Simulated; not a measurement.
Functionals compared on a constructed model of the (110) surface of bcc Fe, ferromagnetic, a pseudomorphic layer of Cr in the host's stacking (bottom of the slab: a bare face, its two planes held), in the program (plane waves, PAW). The structure was relaxed with PBE; the other rows are single points on it. Cutoff 420 eV.

Set-up: 7 atoms, 12.5 Å thick at the start; mesh 16x16x1; 0.1 eV smearing; dipole correction on; 2 atoms held, the rest relaxed; held to the start's symmetry, so lower structures may exist; spin-polarised, ending with about 13.4 μB a cell; the Cr layer was started parallel to the Fe and ended almost without a moment (about -0.1 μB), and a start with a large Cr moment antiparallel to the Fe, which may end lower, was not tried here; orders that need a larger cell were not tried, no spin-orbit, no U. It is one candidate, not shown to be the stable structure of the face. These notes are the PBE run's.

| functional | work function of the top face (eV) | magnetic moment of the cell (μB) | rough cost of the single point |
|---|---|---|---|
| PBE | 5.05 | 13.43 | – |
| RPBE | … | 13.61 | roughly 110 core-seconds |

Task: Some entries are withheld; supply them.

Result: 
- RPBE, work function of the top face (eV): 4.91

The program is a code for electronic structure.
